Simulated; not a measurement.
The starting structures come from a database of crystals and need not be the phases stable at ambient conditions.

By PBEsol, the system below comes out a metal.

Here is the system:

```
CELL_PARAMETERS angstrom
      3.27354     0.00000     0.00000
      0.00000     3.27354     0.00000
      0.00000     0.00000     3.27354
ATOMIC_POSITIONS crystal
  Mg 0.50000 0.50000 0.50000
  Au 0.00000 0.00000 0.00000
```

Space group of this cell: Pm-3m, CsCl type. The cell is taken as given; by PBEsol its mean pressure is -1.3 GPa.

The current runs along the normal of the first two printed vectors, the (001) plane. All runs by the program, plane waves and PAW, without spin-orbit coupling; the base is PBEsol.

```csv
run,mean pressure (GPa),"G/A, both spins (10¹⁵ S/m²)"
base,-1.3,0.82
all lengths scaled by 0.98,4.8,0.86
all lengths scaled by 1.02,-5.7,0.81
"lengths across the current scaled by 0.98, ions clamped",2.6,[?]
"lengths across the current scaled by 1.02, ions clamped",-4.4,0.82
"lengths along the current scaled by 0.97, ions clamped",1.6,[?]
"lengths along the current scaled by 1.03, ions clamped",-3.6,0.81
```

What belongs in the gaps?


- lengths across the current scaled by 0.98, ions clamped, G/A, both spins (10¹⁵ S/m²): 0.85
- lengths along the current scaled by 0.97, ions clamped, G/A, both spins (10¹⁵ S/m²): 0.84
